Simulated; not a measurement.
Take PbSe in the rock salt structure (space group Fm-3m, No. 225; a = 6.1780 Å) as the base.

Now apply this change: 0.0413 holes added to each cell, a density of 7.0×10^20 cm⁻³, with a uniform compensating background at fixed cell and a 300 K Fermi–Dirac width.

Calculations: unnamed code, r2SCAN, PAW, cutoff 500 eV, without spin-orbit coupling.

Base, band edges from the VBM (valence, conduction): X -3.20, 4.15; W -0.81, 2.20; L 0.00, 0.67; Γ -1.89, 4.99; K -2.34, 3.70; U -2.34, 3.70 eV.

**Question.** Give the band edges at the high-symmetry points of the new zone, measured from its valence-band maximum.

**Answer.** 
```json
[
 {"point": "Γ", "valence edge (eV)": "-1.89", "conduction edge (eV)": "5.00"},
 {"point": "X", "valence edge (eV)": "-3.20", "conduction edge (eV)": "4.17"},
 {"point": "U", "valence edge (eV)": "-2.33", "conduction edge (eV)": "3.71"},
 {"point": "K", "valence edge (eV)": "-2.33", "conduction edge (eV)": "3.71"},
 {"point": "L", "valence edge (eV)": "0.00", "conduction edge (eV)": "0.68"},
 {"point": "W", "valence edge (eV)": "-0.81", "conduction edge (eV)": "2.22"}
]
```

The gap is 0.68 eV, direct at L.

Charged cell with a jellium background: band edges are those of the host's band count, energies are not comparable with the neutral cell, and many-body gap narrowing is missing. With Pb present, leaving out spin-orbit coupling can change the band edges. No phonon test of stability was made.
